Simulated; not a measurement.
Given:

```xyz
2
Lattice="3.8549 0.0000 0.0000 -1.9274 3.3384 0.0000 1.9274 -1.1128 3.1475" Properties=species:S:1:pos:R:3 pbc="T T T"
Ga     0.0000     0.0000     0.0000
P      0.0000     2.2256     0.7869
```

Space group of this cell: F-43m, zinc blende. The cell is taken as given.

Computed with r2SCAN (plane waves, PAW).

The current runs along the normal of the first two printed vectors; no spin-orbit coupling. Scaled by the factor s: all lengths (ions clamped). Meshes 10×10×10 and 12×12 across the current in all rows.

```json
[
 {"s": "0.98", "mean pressure (GPa)": "6.1", "slowest mid-gap decay constant κ (1/Å)": "?"},
 {"s": "1.00", "mean pressure (GPa)": "0.0", "slowest mid-gap decay constant κ (1/Å)": "0.119"},
 {"s": "1.02", "mean pressure (GPa)": "-4.6", "slowest mid-gap decay constant κ (1/Å)": "0.103"}
]
```

Take the slope of the slowest mid-gap decay constant κ against ln s from the two given rows, extrapolate to s = 0.98, and say what the run there gives.

Slope = (0.103 − 0.119) / ln 1.02 = -0.808 1/Å. The line gives 0.119 + (-0.808) × ln 0.98 = 0.135 1/Å. The run gives 0.128 1/Å, 0.007 1/Å under the line, 45 % of the predicted step.
